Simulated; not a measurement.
Base system: HfS$_{2}$ in the CdI2 type structure (space group P-3m1, No. 164; a = 3.630 Å, c = 5.879 Å; layered, stacked along the Cartesian z axis).

The values are results of r2SCAN+rVV10, without spin-orbit coupling, not measurements.

Before the change:

The gap between the host's bands is 1.33 eV.

One thing is altered: hole doping at 1.5×10^21 cm⁻³ (0.101 per cell), with a uniform compensating background at fixed cell and a 300 K Fermi–Dirac width.

**Question.** How does this affect the gap between the host's bands?

**Answer.** The gap between the host's bands grows by 0.04 eV (1.33 eV → 1.37 eV).

**Question.** Predict the new Fermi level from band edge.

**Answer.** The Fermi level relative to the doped band's edge (positive inside the band; to 0.05 eV) amounts to +0.25 eV.

Charged cell with a jellium background: band edges are those of the host's band count, energies are not comparable with the neutral cell, and many-body gap narrowing is missing. With Hf present, leaving out spin-orbit coupling can change the band edges. No phonon test of stability was made.
